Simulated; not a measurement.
The starting structures come from a database of crystals and need not be the phases stable at ambient conditions.

**Evanescent states of MgCO₃ (R-3c, not sure to be the ambient phase, 10 atoms a cell, 9.3 Å³ an atom) along the normal of (100)**

Method: PBEsol (plane waves, PAW).

The gap is the functional's own. No spin-orbit coupling. Mid-gap values are interpolated on the energy grid.

Energies count from the valence-band top; κ is the least over a 8×2 mesh across the current.

```tsv
E (eV)	κ (1/Å)	where
0.12	0.214	off Γ
0.34	0.322	off Γ
0.57	0.373	Γ
0.81	0.396	Γ
1.03	0.414	Γ
1.26	[?]	Γ
1.50	[?]	Γ
1.73	[?]	Γ
1.96	[?]	Γ
2.19	[?]	Γ
2.42	[?]	Γ
2.65	[?]	Γ
2.88	[?]	Γ
3.10	[?]	Γ
3.33	[?]	Γ
3.56	[?]	Γ
3.79	[?]	off Γ
4.03	0.421	Γ
4.25	0.388	Γ
4.49	0.342	Γ
4.71	0.271	Γ
4.95	0.132	Γ
```

**Question.** Fill in the missing entries.

**Answer.** 
- 1.26, κ (1/Å): 0.429
- 1.50, κ (1/Å): 0.440
- 1.73, κ (1/Å): 0.449
- 1.96, κ (1/Å): 0.456
- 2.19, κ (1/Å): 0.461
- 2.42, κ (1/Å): 0.464
- 2.65, κ (1/Å): 0.465
- 2.88, κ (1/Å): 0.465
- 3.10, κ (1/Å): 0.462
- 3.33, κ (1/Å): 0.458
- 3.56, κ (1/Å): 0.452
- 3.79, κ (1/Å): 0.442
